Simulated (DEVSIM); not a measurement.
System: TiN/SiO2/n-Si capacitor, at 300 K.

Layer 1 from the left is SiO2, thickness (nm) 25.0. Layer 2 from the left is Si, thickness (nm) 4400, Nd (cm⁻³) 1.7e16.

Metal gate on the left, work function 4.7 eV. Fixed charge at the semiconductor interface 2.9e11 cm⁻² (in units of +e); no interface traps.

Constants are typed, rounded textbook-type inputs, not results; the design itself was drawn at random and stands for no fabricated device. Values at 300 K.

SiO2: gap (eV) 9, affinity (eV) 0.9, permittivity 3.9. Si: gap (eV) 1.124, affinity (eV) 4.05, permittivity 11.7, Nc (cm⁻³) 2.86e19, Nv (cm⁻³) 3.1e19.

DEVSIM, 1D Poisson equation in equilibrium, Boltzmann statistics, complete ionisation; no quantum confinement or tunnelling. Metal contacts follow the ideal Schottky-Mott rule: no Fermi-level pinning, no interface dipoles.

Question: What does the simulation give for the minimum of the low-frequency capacitance, the flat-band voltage?

Answer: minimum of the low-frequency capacitance 0.0365 μF/cm²; flat-band voltage 0.12 V.
